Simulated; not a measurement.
Start of a relaxation of wurtzite GaN strained to kappa Ga2O3 (strained as in a stack):

```yaml
crystal:
  lattice:
    - [3.13863, 0.00000, 0.00000]
    - [0.00000, 5.11790, 0.00000]
    - [-1.56931, 0.00000, 2.82121]
  atoms:
    - { symbol: Ga, position: [0.33333, 0.49963, 0.66667] }
    - { symbol: Ga, position: [0.66666, 0.99963, 0.33333] }
    - { symbol: N, position: [0.33333, 0.87637, 0.66667] }
    - { symbol: N, position: [0.66666, 0.37637, 0.33333] }
```

Calculation: PBE (plane waves to 420 eV, PAW). Scalar-relativistic, without spin–orbit coupling. Its k-point mesh 10×5×10, Fermi–Dirac width 0.01 eV.

Held fixed: cell quantities a, b, gamma; free forces relaxed under 0.02 eV/Å.

Problem. What does it relax into, and how much energy is released?

Solution. The energy falls by 0.012 eV, and the end has space group Cmc2_1, which the start had and the run cannot lower.

```yaml
crystal:
  lattice:
    - [3.13863, 0.00000, 0.00000]
    - [0.00000, 5.11790, 0.00000]
    - [-1.56931, 0.00000, 2.83045]
  atoms:
    - { symbol: Ga, position: [0.33460, 0.49795, 0.66920] }
    - { symbol: Ga, position: [0.66540, 0.99795, 0.33080] }
    - { symbol: N, position: [0.33719, 0.87805, 0.67437] }
    - { symbol: N, position: [0.66281, 0.37805, 0.32563] }
```
